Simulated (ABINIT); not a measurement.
**Converging shifted k-point meshes: Al (Fm-3m, 1 atom in the cell)**

```xyz
1
Lattice="0.0000 2.0311 2.0311 2.0311 0.0000 2.0311 2.0311 2.0311 0.0000" Properties=species:S:1:pos:R:3 pbc="T T T"
Al     0.0000     0.0000     0.0000
```

Level of theory: PBEsol, norm-conserving pseudopotentials (PseudoDojo nc-sr-04 PBEsol standard) (plane waves; ABINIT 10.0.3).

Base settings: pseudos = [Al.upf]; ecut = 544 eV; ixc = -116133; occopt = 7; tsmear = 0.00367493 Ha; ngkpt = 14 14 14; nshiftk = 1; shiftk = 0 0 0; potentials = PseudoDojo nc-sr-04 PBEsol standard; nband = 7.

In this ladder: shiftk = 0.5 0.5 0.5.

Only quantities that move along the ladder and can be compared are tabulated.

The count of work is k-points × plane waves × bands × iterations; it is no time. 

The starting cell has typed, rounded lattice constants, without a prior relaxation at this level. Its lattice was rescaled by up to half a per cent. In the base run, with a pressure of about -3 GPa the cell is away from its equilibrium volume at this level.

Steps (ngkpt): 2 2 2; 3 3 3; 4 4 4; 5 5 5; 6 6 6; 7 7 7; 8 8 8; 9 9 9; 10 10 10; 11 11 11; 12 12 12; 13 13 13; 15 15 15; 16 16 16; 18 18 18; 20 20 20; 22 22 22; 24 24 24; 27 27 27; 30 30 30; 37 37 37; 46 46 46.

Question: What is the coarsest ngkpt that holds the pressure within 0.05 GPa of the last step, with all finer ones?

Answer: 18 18 18, at 0.066 of the last step's count of work; the step before is off by 0.06 GPa.

Question: What is the coarsest ngkpt that holds the free energy within 2 meV/atom of the last step, with all finer ones?

Answer: 12 12 12, at 0.020 of the last step's count of work; the step before is off by 4.0 meV/atom.

| ngkpt | free energy less the last step's (meV/atom) | pressure (GPa) | count of work / last |
|---|---|---|---|
| 2 2 2 | 189.01 | -0.63 | 0.00021 |
| 3 3 3 | -115.03 | -3.03 | 0.00064 |
| 4 4 4 | 49.31 | -2.58 | 0.0011 |
| 5 5 5 | 40.31 | -3.06 | 0.0021 |
| 6 6 6 | 7.71 | -2.86 | 0.0031 |
| 7 7 7 | 15.09 | -3.33 | 0.0049 |
| 8 8 8 | -3.72 | -3.03 | 0.0067 |
| 9 9 9 | 0.84 | -2.87 | 0.0095 |
| 10 10 10 | -2.54 | -2.89 | 0.012 |
| 11 11 11 | -4.05 | -2.81 | 0.016 |
| 12 12 12 | 1.42 | -2.80 | 0.020 |
| 13 13 13 | -0.32 | -2.75 | 0.026 |
| 15 15 15 | 0.75 | -2.73 | 0.039 |
| 16 16 16 | 0.39 | -2.75 | 0.046 |
| 18 18 18 | -0.79 | -2.80 | 0.066 |
| 20 20 20 | -0.70 | -2.84 | 0.089 |
| 22 22 22 | 0.15 | -2.83 | 0.12 |
| 24 24 24 | 0.24 | -2.81 | 0.15 |
| 27 27 27 | 0.01 | -2.81 | 0.21 |
| 30 30 30 | 0.03 | -2.81 | 0.29 |
| 37 37 37 | -0.01 | -2.82 | 0.53 |
| 46 46 46 | 0.00 | -2.81 | 1.0 |
